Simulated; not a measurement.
Structure of amorphous Ti$_{20}$O$_{37}$N$_{2}$ (periodic cell):

```
CELL_PARAMETERS angstrom
      8.96344     0.00000     0.00000
      0.00000     8.96344     0.00000
      0.00000     0.00000     8.96344
ATOMIC_POSITIONS crystal
  Ti 0.83105 0.27902 0.04675
  Ti 0.99878 0.25393 0.41695
  Ti 0.36945 0.33952 0.61055
  Ti 0.30925 0.57218 0.34309
  Ti 0.82309 0.57834 0.86636
  Ti 0.15721 0.67107 0.69957
  Ti 0.44823 0.56149 0.92463
  Ti 0.45272 0.91803 0.40036
  Ti 0.84952 0.88225 0.09718
  Ti 0.11796 0.47326 0.00944
  Ti 0.13928 0.08157 0.64379
  Ti 0.45594 0.20888 0.11060
  Ti 0.61592 0.28818 0.39083
  Ti 0.05384 0.83820 0.37199
  Ti 0.76022 0.18086 0.68844
  Ti 0.11667 0.09720 0.07747
  Ti 0.84254 0.60630 0.46716
  Ti 0.65314 0.65852 0.21117
  Ti 0.61138 0.81547 0.66485
  Ti 0.37987 0.97090 0.83051
  O  0.03781 0.01781 0.45902
  O  0.27636 0.14134 0.18830
  O  0.19212 0.87994 0.69564
  O  0.97926 0.23547 0.22076
  O  0.45739 0.46173 0.75527
  O  0.44833 0.96170 0.59176
  O  0.96986 0.16787 0.70003
  O  0.26278 0.55239 0.56982
  O  0.38885 0.38832 0.03614
  O  0.69070 0.49491 0.36260
  O  0.42139 0.39131 0.39900
  O  0.59099 0.77495 0.44297
  O  0.24248 0.61949 0.90994
  O  0.01464 0.53881 0.79541
  O  0.66164 0.28012 0.16169
  O  0.30968 0.17087 0.73435
  O  0.10224 0.27985 0.96348
  O  0.26871 0.79808 0.37388
  O  0.96420 0.44502 0.46605
  O  0.71698 0.98766 0.71374
  O  0.74543 0.64101 0.67168
  O  0.19294 0.24308 0.50423
  O  0.56716 0.25729 0.59742
  O  0.49697 0.08729 0.95859
  O  0.44920 0.63532 0.20989
  O  0.52197 0.10382 0.32224
  O  0.79499 0.20380 0.47194
  O  0.64818 0.57860 0.00856
  O  0.91166 0.48088 0.05491
  O  0.04647 0.91855 0.17779
  O  0.01237 0.71885 0.54886
  O  0.16858 0.52421 0.21462
  O  0.21605 0.97548 0.94981
  O  0.76380 0.32395 0.85008
  O  0.87006 0.76448 0.93377
  O  0.87258 0.07435 0.01400
  O  0.65307 0.85604 0.14657
  N  0.48363 0.78067 0.82140
  N  0.86558 0.73146 0.29496
```

Methods: PBE, scalar-relativistic without spin-orbit coupling; r2SCAN, scalar-relativistic without spin-orbit coupling; HSE06, scalar-relativistic without spin-orbit coupling. Neutral PBE cell, which sets geometry, pressure and energy: sampling: a 2×2×2 Γ-centred mesh; Fermi-Dirac width 0.02 eV; no spin polarisation. Exact exchange is cut at the faces of this 9 Å cell, which leaves hybrid gaps a finite-size error.

A CHGNet melt-quench gave the starting glass, which DFT then relaxed. O and N atoms were pushed apart under 1.9 Å during the dynamics, to hinder bonds among them. The hot cell started wider than the set density and was brought back towards it in steps. It is the lowest in DFT energy of 2 quenches. It is a model cell: composition and starting density were chosen by hand, and all elements were melted together. No dispersion term was used. Its density started from a set value of 3.64 and ended at 3.64 g/cm³. The simulated quench (nominally 240 K/ps over its main leg) is rapid and tends to freeze in more defects than a deposited or slowly cooled glass has. A cell of this size samples the disorder only roughly. The volume was held where the preparation left it.

Q: Give the pressure and the spacing of the highest filled and lowest empty levels.

A: 
```yaml
Pressure on a 2×2×2 Γ-centred mesh: 0.93 GPa
Largest force and stress component on that mesh (the relaxation ran on the zone centre alone): 0.11 eV/Å and 4.3 GPa
Level gap on a 2×2×2 Γ-centred mesh (PBE): 2.07 eV
Level gap at the zone centre (PBE): 2.19 eV
Level gap at the zone centre (r2SCAN): 2.47 eV
Level gap at the zone centre (HSE06): 3.48 eV
Distance between the nearest levels spread over more than a fifth of the atoms or a third of the atoms of their main element (six at least) (PBE, zone centre): 2.68 eV
```

Q: At PBE and the zone centre, how localised are the states just below and above the Fermi level (participation number: the atoms over which a state spreads)?

A: The highest filled state is spread over 4.1 atoms' worth, largest on N59, with weights by element (charge in smoothed Voronoi cells) N 0.49, O 0.37, Ti 0.14. The lowest empty state is spread over 14.7 atoms' worth, largest on Ti3, with weights by element (charge in smoothed Voronoi cells) Ti 0.81, O 0.18, N 0.01.

At PBE the levels at the filled edge of the gap are localised (band-tail or defect states), and the nearest spread-out levels lie 2.7 eV apart at the zone centre.

Cut-offs for bonds: Ti-Ti 3.12 Å, Ti-O 2.42 Å, Ti-N 2.54 Å, O-O 1.58 Å, O-N 1.64 Å, N-N 1.70 Å. Two cations that share two anions don't count as bonded, nor two that share one unless they lie closer than Ti-Ti 3.04 Å.

Added carriers, by the program with PBE, scalar-relativistic without spin-orbit coupling on the zone centre alone. Charged cells keep the cell fixed and stand in a uniform background, with no image correction, at a width of 0.01 eV; where the count is odd the moment is locked at 1 μB, unless the neutral cell bore moments. Each starts from the undistorted neutral geometry alone. PBE's self-interaction favours spread-out carriers, so it can miss traps that a hybrid finds.

Q: What happens at PBE when the cell takes an extra electron and the atoms relax?

A: Relaxation lowers the charged cell by 0.08 eV. The largest moves are O43 0.06 Å, O36 0.05 Å, O44 0.04 Å, Ti13 0.04 Å. The level that holds the added charge spreads over 14.1 atoms' worth, most on Ti3 (weight 0.16): a partly localised carrier. No bond crosses its cut-off with a change of over 0.15 Å (metal-metal contacts aside). Made neutral again at that geometry, the cell lies +0.10 eV from the neutral start.

Q: What happens at PBE when the cell takes a hole and the atoms relax?

A: Relaxation lowers the charged cell by 0.41 eV. The largest moves are O32 0.29 Å, Ti8 0.20 Å, Ti18 0.19 Å, O39 0.19 Å. The level that was emptied spreads over 3.4 atoms' worth, most on N59 (weight 0.53): a localised (trapped) carrier, which neighbours of that atom can share. Bonds broken: Ti18-O32. Bonds formed: Ti10-O29, Ti17-O32. Made neutral again at that geometry, the cell lies +0.61 eV from the neutral start.
